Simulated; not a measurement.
The starting structures come from a database of crystals and need not be the phases stable at ambient conditions.

 Where the default PAW files enter, the runs use the earlier of the program's two default sets.

```
RuSi
1.0
    4.70860     0.00000     0.00000
    0.00000     6.65897     0.00000
    0.00000     3.32948     3.32948
Si Ru
4 4
Cartesian
  1.58953   7.24216   1.66474
  3.94383   4.41103   0.00000
  3.11907   4.99422   2.74629
  0.76477   3.32948   2.24793
  2.96364   2.52648   1.66474
  0.60934   2.46775   0.00000
  1.74496   4.99422   0.80300
  4.09926   6.65897   0.86174
```

Space group of this cell: P2_13. The cell is taken as given.

Calculation: r2SCAN (plane waves, PAW).

The current runs along the normal of the first two printed vectors; no spin-orbit coupling. Scaled by the factor s: both lengths across the current (ions clamped). The meshes follow the cell: 8×8×10 and 8×6 across at s = 0.98, 10×10×10 and 6×6 across at s = 1.00, 6×6×10 and 6×6 across at s = 1.02.

```tsv
s	mean pressure (GPa)	slowest mid-gap decay constant κ (1/Å)
0.98	11.3	?
1.00	-0.3	0.105
1.02	-9.7	0.116
```

Problem. Take the slope of the slowest mid-gap decay constant κ against ln s from the two given rows, extrapolate to s = 0.98, and say what the run there gives.

Solution. Slope = (0.116 − 0.105) / ln 1.02 = 0.555 1/Å. The line gives 0.105 + (0.555) × ln 0.98 = 0.094 1/Å. The run gives 0.095 1/Å, close to the line. The meshes differ between the rows and κ is the slowest on the mesh across only, so so small a difference says nothing about curvature.
